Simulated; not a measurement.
Functionals compared on NH2 on the 1x1 (10-10) surface of wurtzite AlN (cut with top plane Al + N), one in a 2x1 cell, started at the site 'top Al', in the program (plane waves, PAW). The structure was relaxed with PBE; the other rows are single points on it, each with its references at the same level. Cutoff 420 eV (500 eV for r2SCAN). The points keep PBE's geometry, so the relaxation of a polaron and the settling of charge on one site are left out.

Host crystal: wurtzite AlN, with a band gap (PBE, scalar-relativistic without spin-orbit coupling).

Model: 35-atom slab, 8.9 Å thick at the start under the adsorbate (thin: gaps and levels are the slab's own), 3x4x1 mesh, Fermi-Dirac 0.01 eV, dipole correction, 16 atoms held, the rest relaxed; symmetry of the start imposed; spin-polarised, ending with about 1.0 μB a cell; orders that need a larger cell were not tried, no spin-orbit, no U, no dispersion correction. At the end it is bonded to Al. In PBE it is, or lies within 0.03 eV of, the lowest of the starts that converged. These notes are the PBE run's. RPBE: The program's check for a lower electronic state was not made. r2SCAN: The program's check for a lower electronic state was not made. Adsorption energies are against NH3(g) − ½ H2(g). A negative adsorption energy means that the adsorbate is more stable on the surface than in its reference.

```json
[
 {"functional": "PBE", "adsorption energy (eV)": "0.27", "magnetic moment of the cell (μB)": "1.00", "rough cost of the single point": "–"},
 {"functional": "RPBE", "adsorption energy (eV)": "0.35", "magnetic moment of the cell (μB)": "1.00", "rough cost of the single point": "around 2.0 core-minutes (rough)"},
 {"functional": "r2SCAN", "adsorption energy (eV)": "0.04", "magnetic moment of the cell (μB)": "1.00", "rough cost of the single point": "around 4 core-minutes (rough)"}
]
```

The program is an electronic-structure code.
